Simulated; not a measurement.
CdS (Fm-3m, No. 225, 2 atoms in the cell; start mp-370; high-pressure phase) was calculated with dielectric-dependent PBEsol hybrid (plane waves, PAW).

Settings: plane-wave cutoff 460 eV, 8×8×8 k mesh, Fermi–Dirac smearing 0.01 eV, scalar-relativistic PAW data made under PBE.

Cell (relaxed with PBEsol):

```cif
data_Cd4S4
_chemical_formula_sum 'Cd4 S4'
_space_group_name_H-M_alt 'Fm-3m'
_space_group_IT_number 225
_space_group_name_Hall '-F 4 2 3'
_cell_length_a 5.39705
_cell_length_b 5.39705
_cell_length_c 5.39705
_cell_angle_alpha 90.000
_cell_angle_beta 90.000
_cell_angle_gamma 90.000
loop_
_atom_site_label
_atom_site_type_symbol
_atom_site_symmetry_multiplicity
_atom_site_Wyckoff_symbol
_atom_site_fract_x
_atom_site_fract_y
_atom_site_fract_z
_atom_site_occupancy
Cd1 Cd 4 a 0.00000 0.00000 0.00000 1
S1 S 4 b 0.50000 0.50000 0.50000 1
```
(The calculation used a cell of 2 atoms; values per cell refer to that cell.)

Estimate the band gap and smallest direct gap on the k points sampled that the calculation returns.


- band gap: 0.80 eV (on the SCF k mesh)
- smallest direct gap on the k points sampled: 2.54 eV

Note: cell and atoms aren't relaxed at this level (pressure -0.2 GPa).

Spin–orbit coupling is not included.

Static lattice: no zero-point or thermal effects.

The result took roughly 2.0 core-minutes.

A start named mp-… is a Materials Project structure, which need not be a measured phase.
